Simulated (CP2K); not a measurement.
Converging shifted k-point meshes: InAs (R3m, 2 atoms in the cell)

```
InAs
1.0
    4.27221     0.00000     0.00000
    2.13611     3.69984     0.00000
    2.13611     1.23328     3.48825
In As
1 1
Cartesian
  0.04083   0.02357   0.01667
  2.13611   1.23328   0.87206
```

Method of the run: LDA (Pade form), GPW, DZVP-MOLOPT-SR-GTH basis, GTH-PADE potentials (GTH_POTENTIALS) run with CP2K.

Base settings: CUTOFF = 500 Ry; REL_CUTOFF = 40 Ry; SMEAR/METHOD = FERMI_DIRAC; ELECTRONIC_TEMPERATURE = 580.23 K; KPOINTS/SCHEME = MONKHORST-PACK 3 3 3; XC_FUNCTIONAL = PADE; In/BASIS_SET = DZVP-MOLOPT-SR-GTH; In/POTENTIAL = GTH-PADE-q13; As/BASIS_SET = DZVP-MOLOPT-SR-GTH; As/POTENTIAL = GTH-PADE-q5.

Only quantities that move along the ladder and can be compared are tabulated.

The starting cell has typed, rounded lattice constants, without a prior relaxation at this level. Its lattice was rescaled by up to half a per cent. One atom was moved a little off its site on purpose. Values carry the incompleteness of an atom-centred basis. The run gives no clean gap (levels at the Fermi energy touch, overlap or are partly filled at this smearing), which alone does not show that the compound is a metal. Without a gap this mesh is coarse (it stands for a supercell whose shortest vector is 13 Å).

Steps (KPOINTS/SCHEME): MONKHORST-PACK 2 2 2; MACDONALD 3 3 3 0.1666666667 0.1666666667 0.1666666667; MONKHORST-PACK 4 4 4; MACDONALD 5 5 5 0.1 0.1 0.1; MONKHORST-PACK 6 6 6; MACDONALD 7 7 7 0.07142857143 0.07142857143 0.07142857143; MONKHORST-PACK 8 8 8; MACDONALD 9 9 9 0.05555555556 0.05555555556 0.05555555556; MACDONALD 11 11 11 0.04545454545 0.04545454545 0.04545454545; MONKHORST-PACK 14 14 14.

What is the coarsest KPOINTS/SCHEME that holds the free energy within 1 meV/atom of the last step, with all finer ones?

MACDONALD 5 5 5 0.1 0.1 0.1; the step before is off by 2.0 meV/atom.

What is the coarsest KPOINTS/SCHEME that holds the pressure within 0.1 GPa of the last step, with all finer ones?

MACDONALD 3 3 3 0.1666666667 0.1666666667 0.1666666667; the step before is off by 0.15 GPa.

| KPOINTS/SCHEME | free energy less the last step's (meV/atom) | pressure (GPa) | largest difference of a force vector from the last step's (eV/Å) |
|---|---|---|---|
| MONKHORST-PACK 2 2 2 | 64.81 | 0.36 | 0.629 |
| MACDONALD 3 3 3 0.1666666667 0.1666666667 0.1666666667 | 8.24 | 0.16 | 0.103 |
| MONKHORST-PACK 4 4 4 | 2.00 | 0.17 | 0.009 |
| MACDONALD 5 5 5 0.1 0.1 0.1 | 0.85 | 0.19 | 0.011 |
| MONKHORST-PACK 6 6 6 | 0.48 | 0.19 | 0.013 |
| MACDONALD 7 7 7 0.07142857143 0.07142857143 0.07142857143 | 0.31 | 0.20 | 0.010 |
| MONKHORST-PACK 8 8 8 | 0.21 | 0.20 | 0.008 |
| MACDONALD 9 9 9 0.05555555556 0.05555555556 0.05555555556 | 0.14 | 0.20 | 0.006 |
| MACDONALD 11 11 11 0.04545454545 0.04545454545 0.04545454545 | 0.06 | 0.21 | 0.002 |
| MONKHORST-PACK 14 14 14 | 0.00 | 0.21 | 0.000 |
